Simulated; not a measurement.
Start of a relaxation of (Al,Ti)N alloy cell Al7TiN8 (rock salt start), prepared with a machine-learned potential:

```
CELL_PARAMETERS angstrom
     -4.09635     4.10380     4.09635
      4.10358    -4.10380     4.10358
      4.09635     4.10380    -4.09635
ATOMIC_POSITIONS crystal
  Al 0.00693 0.25463 0.75693
  Al 0.00122 0.50143 0.50022
  Al 0.99941 0.74883 0.24941
  Al 0.24944 0.00000 0.75056
  Al 0.00056 0.00000 0.99944
  Al 0.25059 0.25117 0.50059
  Al 0.24878 0.49857 0.24978
  Al 0.49941 0.74883 0.74941
  Al 0.24307 0.74537 0.99307
  Ti 0.50489 0.00000 0.49511
  Al 0.49770 0.25463 0.24770
  Al 0.75022 0.50143 0.75122
  Al 0.49978 0.49857 0.99878
  Al 0.75230 0.74537 0.50230
  Ti 0.74511 0.00000 0.25489
  Al 0.75059 0.25117 0.00059
  N  0.48873 0.72747 0.23873
  N  0.49082 0.00000 0.99125
  N  0.50047 0.25692 0.75646
  N  0.74970 0.50000 0.25030
  N  0.50030 0.50000 0.49970
  N  0.74953 0.74308 0.99354
  N  0.75918 0.00000 0.75875
  N  0.00646 0.25693 0.25047
  N  0.76127 0.27253 0.51127
  N  0.00030 0.50000 0.99970
  N  0.00015 0.75030 0.75015
  N  0.24125 0.00000 0.24082
  N  0.00875 0.00000 0.50918
  N  0.24985 0.24970 0.99985
  N  0.24970 0.50000 0.75030
  N  0.24354 0.74308 0.49953
```

Level of theory: PBE (plane waves to 420 eV, PAW). Scalar-relativistic, without spin–orbit coupling; the runs are not spin-polarised. Its k-point mesh 4×4×4, Fermi–Dirac width 0.05 eV.

Held fixed: nothing of the cell; free forces relaxed under 0.03 eV/Å.

Q: What does it relax into, and how much energy is released?

A: The energy falls by 0.167 eV, and the end has space group Fmmm, which the start had and the run cannot lower.

```
CELL_PARAMETERS angstrom
     -4.10156     4.08460     4.10156
      4.13216    -4.08460     4.13216
      4.10156     4.08460    -4.10156
ATOMIC_POSITIONS crystal
  Al 0.00834 0.25527 0.75834
  Al 0.00167 0.50075 0.49908
  Al 0.99917 0.74834 0.24917
  Al 0.25121 0.00000 0.74879
  Al 0.99879 0.00000 0.00121
  Al 0.25083 0.25166 0.50083
  Al 0.24833 0.49925 0.25092
  Al 0.49917 0.74834 0.74917
  Al 0.24166 0.74473 0.99166
  Ti 0.51074 0.00000 0.48926
  Al 0.49692 0.25527 0.24692
  Al 0.74908 0.50075 0.75167
  Al 0.50092 0.49925 0.99833
  Al 0.75308 0.74473 0.50308
  Ti 0.73926 0.00000 0.26074
  Al 0.75083 0.25166 0.00083
  N  0.48791 0.72583 0.23791
  N  0.49609 0.00000 0.99707
  N  0.49891 0.25528 0.75637
  N  0.75002 0.50000 0.24998
  N  0.49998 0.50000 0.50002
  N  0.75109 0.74472 0.99363
  N  0.75391 0.00000 0.75293
  N  0.00637 0.25528 0.24891
  N  0.76209 0.27417 0.51209
  N  0.99998 0.50000 0.00002
  N  0.00179 0.75358 0.75179
  N  0.24707 0.00000 0.24609
  N  0.00293 0.00000 0.50391
  N  0.24821 0.24642 0.99821
  N  0.25002 0.50000 0.74998
  N  0.24363 0.74472 0.50109
```
